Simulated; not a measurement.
Cost and result by functional for the surface energy of the (101) surface of monoclinic ZrO2 in its 1x1 cell (cut with top plane 2 O + Zr, bottom plane 2 O + Zr), outermost plane spacing 0.24 Å in the ideal cut (in the relaxation 2 O–Zr bonds broke), in the program (plane waves, PAW). Single points on the PBE structure, on one kind of machine; costs are rough ratios of the slab run's core time (references not counted) to the cheapest single point. r2SCAN's cost holds its higher cutoff (500 against 420 eV). Differences are taken against HSE06 for comparison alone: no measured value is at hand, so the table doesn't rank accuracy. HSE06 ran on a coarser k-mesh, which lowers its cost and carries part of its shift.

Model: 42-atom slab, O28Zr14, 10.8 Å thick at the start, 5x3x1 mesh, Fermi-Dirac 0.025 eV, dipole correction, all atoms relaxed; symmetry of the start imposed; no spin, no spin-orbit, no U. These notes are the PBE run's.

| functional | relative cost | surface energy (J/m²) | less HSE06 (J/m²) |
|---|---|---|---|
| RPBE | 1 | 1.11 | -0.44 |
| PBEsol | 1 | 1.58 | 0.03 |
| LDA | 1 | 1.82 | 0.27 |
| r2SCAN | 2 | 1.68 | 0.12 |
| HSE06 | 10 | 1.56 | 0.00 |
| PBE (the relaxed run's value) | – | 1.36 | -0.19 |

The values span 0.71 J/m², while the single points' costs differ by a factor of roughly 10. Differences are of unrounded values.

The program is a first-principles code.
